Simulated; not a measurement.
Start of a relaxation of Ni, three planes-slab on fcc Pt, six planes-slab (a run towards one local minimum of the spacing) (layers strained to one cell; started ferromagnetic):

```yaml
crystal:
  lattice:
    - [2.72452, 0.00000, 0.00000]
    - [-1.36226, 2.35950, 0.00000]
    - [0.00000, 0.00000, 35.59900]
  atoms:
    - { symbol: Pt, position: [0.33333, 0.66667, 0.25282] }
    - { symbol: Pt, position: [0.66667, 0.33333, 0.31658] }
    - { symbol: Pt, position: [0.00000, 0.00000, 0.38034] }
    - { symbol: Pt, position: [0.33333, 0.66667, 0.44410] }
    - { symbol: Pt, position: [0.66667, 0.33333, 0.50787] }
    - { symbol: Pt, position: [0.00000, 0.00000, 0.57163] }
    - { symbol: Ni, position: [0.33333, 0.66667, 0.63483], spin: 0.7 }
    - { symbol: Ni, position: [0.66667, 0.33333, 0.69101], spin: 0.7 }
    - { symbol: Ni, position: [0.00000, 0.00000, 0.74720], spin: 0.7 }
```

Computed with PBE+D3(BJ) (plane waves to 420 eV, PAW). Spin–orbit coupling is left out; the geometry lies near a switch of the D3 term's coordination numbers. Its k-point mesh 18×18×1, Fermi–Dirac width 0.05 eV. A dipole correction is on.

Held fixed: the whole cell; x and y of atoms 8, 9 are held; free forces relaxed under 0.012 eV/Å.

What does it relax into, and how much energy is released?

The energy falls by 0.257 eV, and the end has space group P3m1, which the start had and the run cannot lower; the largest move of an atom within the cell is 0.232 Å (Ni9).

```yaml
crystal:
  lattice:
    - [2.72452, 0.00000, 0.00000]
    - [-1.36226, 2.35950, 0.00000]
    - [0.00000, 0.00000, 35.59900]
  atoms:
    - { symbol: Pt, position: [0.33333, 0.66667, 0.24945] }
    - { symbol: Pt, position: [0.66667, 0.33333, 0.31567] }
    - { symbol: Pt, position: [0.00000, 0.00000, 0.38090] }
    - { symbol: Pt, position: [0.33333, 0.66667, 0.44604] }
    - { symbol: Pt, position: [0.66667, 0.33333, 0.51153] }
    - { symbol: Pt, position: [0.00000, 0.00000, 0.57761] }
    - { symbol: Ni, position: [0.33333, 0.66667, 0.63594], spin: 0.7 }
    - { symbol: Ni, position: [0.66667, 0.33333, 0.68856], spin: 0.7 }
    - { symbol: Ni, position: [0.00000, 0.00000, 0.74067], spin: 0.7 }
```
